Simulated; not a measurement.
Subject: the energy of configuration A over configuration B. The value is E(A) − E(B).

Cell A: a cell of 128 sites of Ge (diamond, Fd-3m) with composition Sn16Ge112, with 0 sites empty, 16 held by another element and 0 atoms off the sites; spin state with PBE: run without spin, k-point mesh 1×2×2.
```xyz
128
Lattice="23.0452 0.0000 0.0000 0.0000 11.5226 0.0000 0.0000 0.0000 11.5226" Properties=species:S:1:pos:R:3 pbc="T T T"
Ge    23.0513    11.4767     2.8310
Ge     1.5363     4.2679     1.3424
Ge    22.9670     2.9014     0.0761
Sn     1.4489     1.5480     4.2770
Ge     3.0251    11.4786     0.0777
Ge     4.4194     4.3255     4.3080
Ge     3.0422     2.9549     2.7736
Ge     4.4617     1.4289     1.4483
Ge    -0.0469     0.0161     8.4956
Ge     1.4030     4.4114     7.1172
Ge    22.9419     2.9800     5.7936
Sn     1.3970     1.3561    10.1477
Sn     3.0231    11.4122     5.8110
Ge     4.4491     4.3012    10.2294
Sn     2.9785     2.9411     8.5896
Ge     4.5833     1.4367     7.2011
Sn    22.9843     5.6615     2.8533
Ge     1.5931    10.1199     1.5174
Sn     0.1073     8.5599     0.0358
Sn     1.5268     7.3008     4.3570
Ge     2.9834     5.7368     0.0090
Ge     4.5751    10.0318     4.2426
Ge     3.0764     8.7144     2.8485
Ge     4.3826     7.1990     1.4384
Ge    23.1150     5.8011     8.6290
Ge     1.3832     9.9986     7.2794
Ge    22.9524     8.6891     5.8302
Ge     1.6184     7.0951    10.0232
Ge     2.9886     5.7236     5.7719
Ge     4.3760    10.0841    10.0809
Ge     2.9245     8.6455     8.6493
Ge     4.3210     7.2829     7.1239
Ge     5.9141     0.0357     2.8749
Ge     7.2579     4.2992     1.4975
Ge     5.8976     2.8400     0.0328
Ge     7.3229     1.4424     4.2919
Ge     8.7009    -0.0079    -0.0098
Ge    10.1338     4.3190     4.3155
Ge     8.7181     2.8859     2.8854
Ge    10.0947     1.4442     1.4236
Ge     5.8737    11.4997     8.6870
Ge     7.3342     4.2412     7.0893
Ge     5.8899     2.8549     5.6741
Ge     7.2899     1.4206    10.0901
Ge     8.6730     0.0103     5.7665
Ge    10.0675     4.2838    10.0916
Ge     8.6779     2.8508     8.6264
Ge    10.1082     1.4305     7.2064
Ge     5.8249     5.7766     2.8847
Ge     7.2662    10.1080     1.4407
Ge     5.7662     8.7188     0.0698
Ge     7.2809     7.1669     4.3139
Ge     8.7648     5.6744     0.1240
Ge    10.0475    10.0685     4.3271
Ge     8.6588     8.6279     2.8738
Ge    10.1300     7.1957     1.4795
Sn     5.8263     5.7449     8.5812
Ge     7.2607    10.0931     7.1931
Ge     5.8870     8.6116     5.7436
Sn     7.3998     7.3047    10.1654
Ge     8.7219     5.7508     5.7287
Ge    10.1489    10.1255    10.0700
Ge     8.8055     8.7558     8.5529
Ge    10.1185     7.2082     7.1657
Ge    11.4388    11.5021     2.8836
Ge    12.8955     4.3224     1.4334
Ge    11.5118     2.8718    -0.0227
Ge    12.8514     1.3997     4.3042
Ge    14.3127     0.0063     0.0152
Sn    15.7317     4.2689     4.3929
Ge    14.2414     2.7929     2.8358
Ge    15.7448     1.4107     1.4651
Ge    11.5367     0.0210     8.6394
Ge    12.8768     4.3438     7.2504
Ge    11.5159     2.8795     5.7727
Ge    12.9232     1.4329    10.0795
Ge    14.3109    11.5351     5.7276
Ge    15.6285     4.2583    10.1766
Ge    14.2981     2.8722     8.6516
Ge    15.6940     1.4825     7.1477
Ge    11.5322     5.7652     2.8993
Ge    12.8874    10.1009     1.4543
Ge    11.5011     8.6468     0.0010
Ge    12.9013     7.2299     4.3115
Ge    14.2746     5.7929    11.5252
Ge    15.7404    10.0946     4.3061
Ge    14.3065     8.6684     2.8841
Ge    15.6843     7.2844     1.3899
Ge    11.4381     5.7530     8.6648
Ge    12.9247    10.0993     7.2029
Ge    11.5123     8.6653     5.7433
Ge    12.8633     7.1881    10.0668
Ge    14.2277     5.8482     5.8306
Ge    15.6633    10.0286    10.1500
Ge    14.2894     8.6343     8.6624
Ge    15.6913     7.3070     7.1342
Ge    17.1659     0.0027     2.9132
Ge    18.7725     4.2283     1.3811
Ge    17.1024     2.9501     0.1077
Ge    18.6268     1.3775     4.3174
Ge    20.0847    11.5485     0.1775
Ge    21.4278     4.2521     4.3695
Ge    20.0728     2.7956     2.9243
Ge    21.5784     1.4282     1.5211
Sn    17.1696    11.4260     8.5726
Ge    18.7735     4.2422     7.1476
Ge    17.3106     2.7760     5.8280
Sn    18.6933     1.5571    10.1393
Ge    20.1520     0.0147     5.6854
Ge    21.6973     4.3690    10.0645
Ge    20.2809     2.9596     8.6103
Ge    21.5771     1.4604     7.1411
Sn    17.3236     5.8420     2.8030
Ge    18.6221    10.1111     1.5430
Ge    17.1346     8.7617     0.1021
Ge    18.7385     7.2943     4.4075
Ge    20.1969     5.6778    -0.0057
Ge    21.6163    10.1070     4.2965
Ge    20.1124     8.6874     2.9313
Ge    21.4361     7.1911     1.4648
Sn    17.0939     5.6434     8.5560
Ge    18.7272    10.0249     7.0313
Ge    17.1851     8.6707     5.7044
Sn    18.6328     7.2351    10.1433
Ge    20.1192     5.7741     5.7703
Sn    21.4828    10.1229    10.0179
Ge    20.0785     8.5909     8.4723
Ge    21.5960     7.1543     7.2037
```

Cell B: a cell of 128 sites of Ge (diamond, Fd-3m) with composition Sn16Ge112, with 0 sites empty, 16 held by another element and 0 atoms off the sites; spin state with PBE: run without spin, k-point mesh 1×2×2.
```xyz
128
Lattice="23.0452 0.0000 0.0000 0.0000 11.5226 0.0000 0.0000 0.0000 11.5226" Properties=species:S:1:pos:R:3 pbc="T T T"
Ge     0.0248     0.0716     2.8835
Sn     1.4845     4.2682     1.4117
Ge    22.9571     2.8170    11.4285
Ge     1.4567     1.4605     4.3047
Ge     2.8710     0.1033     0.1159
Ge     4.3762     4.3019     4.3188
Ge     3.0098     2.7938     2.9555
Ge     4.4117     1.4384     1.4771
Ge     0.1413    11.4724     8.7403
Ge     1.4694     4.3563     7.1750
Ge     0.0898     2.9633     5.6864
Ge     1.4703     1.4656    10.1272
Ge     2.7979    11.4796     5.7071
Ge     4.3523     4.3502    10.0601
Ge     2.8313     2.9612     8.7004
Sn     4.3371     1.4835     7.1548
Ge    23.0764     5.7924     2.9419
Ge     1.5167    10.1534     1.5540
Sn     0.0377     8.6400    11.5275
Ge     1.5724     7.1605     4.2713
Ge     2.9582     5.8240    11.4255
Ge     4.3016    10.0959     4.3390
Ge     2.9632     8.6397     2.8707
Ge     4.3319     7.1918     1.4073
Ge     0.0052     5.7075     8.6258
Ge     1.5299    10.0852     7.2793
Sn     0.0172     8.6191     5.7747
Ge     1.4920     7.1347     9.9678
Ge     2.9581     5.7358     5.7440
Sn     4.3579    10.0609    10.1434
Ge     2.9098     8.5486     8.5775
Ge     4.3621     7.1723     7.1806
Ge     5.7783    -0.0285     2.9202
Ge     7.1823     4.3115     1.3943
Ge     5.7411     2.8970    -0.0204
Ge     7.2324     1.4270     4.3034
Sn     8.6749    11.5336    -0.0061
Ge     9.9987     4.3473     4.2670
Ge     8.5892     2.9043     2.8676
Ge    10.1255     1.5513     1.5210
Ge     5.8890    11.5348     8.6296
Ge     7.2633     4.3425     7.2128
Ge     5.8998     2.9658     5.6922
Ge     7.1598     1.5296    10.0465
Ge     8.6339    11.4986     5.7440
Ge    10.0740     4.3052    10.1019
Ge     8.6205     2.9076     8.6668
Ge     9.9619     1.3881     7.2709
Ge     5.6882     5.6906     2.7910
Ge     7.1919    10.0298     1.5246
Ge     5.8764     8.5441     0.0930
Sn     7.1772     7.2032     4.3289
Ge     8.6498     5.7462    11.5200
Ge    10.0927    10.1046     4.2996
Ge     8.7206     8.6835     2.8511
Ge    10.0696     7.2153     1.4124
Ge     5.7992     5.7551     8.6214
Ge     7.2359    10.0744     7.1992
Ge     5.6955     8.7309     5.8365
Ge     7.2313     7.1666    10.0813
Ge     8.7144     5.7292     5.8271
Ge    10.1316     9.9760     9.9884
Ge     8.6228     8.5999     8.6176
Ge    10.0818     7.1985     7.2297
Ge    11.5005    11.5425     2.8558
Ge    12.9316     4.3379     1.4809
Ge    11.5227     2.9089    11.5507
Ge    13.0223     1.3424     4.2299
Ge    14.3560     0.0472    -0.0364
Ge    15.6918     4.2903     4.3578
Ge    14.3574     2.8658     2.8650
Ge    15.7632     1.4582     1.4187
Ge    11.4683     0.0011     8.6162
Ge    12.9731     4.4028     7.3219
Sn    11.5335     2.8485     5.7705
Ge    12.8679     1.4354    10.0896
Ge    14.3792    11.4467     5.6764
Ge    15.7706     4.2519    10.1976
Ge    14.2910     2.9274     8.7699
Sn    15.8006     1.4339     7.2580
Ge    11.4373     5.7541     2.8622
Ge    12.8542    10.1597     1.3362
Ge    11.5005     8.6109    -0.0212
Ge    12.8097     7.1234     4.3786
Ge    14.3676     5.7223     0.0369
Ge    15.9105    10.0809     4.3366
Sn    14.3245     8.6281     2.8655
Ge    15.8382     7.2070     1.3020
Ge    11.4738     5.7764     8.6951
Ge    12.8352    10.1611     7.0862
Ge    11.4403     8.6393     5.7575
Ge    12.9016     7.1182    10.1652
Ge    14.3114     5.7549     5.7671
Ge    15.8743    10.1599    10.1239
Sn    14.3238     8.6835     8.6281
Ge    15.7860     7.2209     7.0611
Ge    17.1680    11.5119     2.7862
Ge    18.8052     4.2343     1.3568
Ge    17.2651     2.8287     0.0246
Sn    18.7168     1.4769     4.2586
Ge    20.1310     0.0350    11.5129
Ge    21.6520     4.3728     4.3193
Ge    20.3169     2.9376     2.7968
Ge    21.6312     1.4076     1.3978
Ge    17.3836    11.4776     8.7135
Ge    18.7502     4.2790     7.1632
Ge    17.2271     2.9943     5.7531
Ge    18.7220     1.4691    10.1029
Ge    20.1291    11.4272     5.7927
Ge    21.5813     4.3232    10.0468
Ge    20.1051     2.9170     8.6794
Sn    21.6784     1.4338     7.2236
Sn    17.2892     5.7308     2.8815
Ge    18.6102    10.1535     1.3480
Ge    17.2598     8.6759    11.4831
Ge    18.7437     7.1947     4.4838
Ge    20.1834     5.7368    11.5019
Ge    21.6308    10.2123     4.3027
Sn    20.1346     8.6702     2.8571
Ge    21.6182     7.0613     1.4592
Sn    17.2579     5.7831     8.6675
Ge    18.7297    10.0152     7.2493
Ge    17.2898     8.6563     5.7913
Ge    18.7965     7.2897    10.1633
Ge    20.1891     5.7146     5.8094
Ge    21.5637    10.1581    10.0488
Ge    20.1924     8.6413     8.6667
Ge    21.5569     7.1185     7.2902
```

All numbers come from an electronic-structure code, plane waves with PAW, the program's default PAW set, cutoff 420 eV, 500 eV for r2SCAN. The structures are at rest with PBE, within the held lattices; other levels are single points on them. Neutral cells; Fermi-Dirac smearing of at most 0.05 eV in the solids, energies taken to zero width. The lattice is that of pure Ge relaxed with PBE and was not relaxed for the alloy, so both cells are held compressed around the larger Sn atoms; at r2SCAN the strain can differ, which adds to the spread. The cells are relaxed till forces fall under 0.03 eV/Å, which some starts already meet. A dispersion term (D3(BJ), or D4 for r2SCAN) was computed beside these levels and is taken off wherever the name lacks it. The PAW files were made for PBE and serve at the other functionals too. Space groups of crystals are read within 0.01 Å. Nuclei at rest; no vibrational terms. The structures are the rest points that the relaxations reached, not proven lowest. The runs are scalar-relativistic, without spin-orbit coupling. Values are for these cell sizes.

Q: What value does r2SCAN give?

A: 1.01 eV for A less B, so B lies lower.

Q: What do the other levels give, and how wide is the spread?

A: 
| Method | value (eV) | less r2SCAN |
|---|---|---|
| PBE | 0.79 | -0.22 |

The levels shown span 0.22 eV, from PBE (0.79) to r2SCAN (1.01).
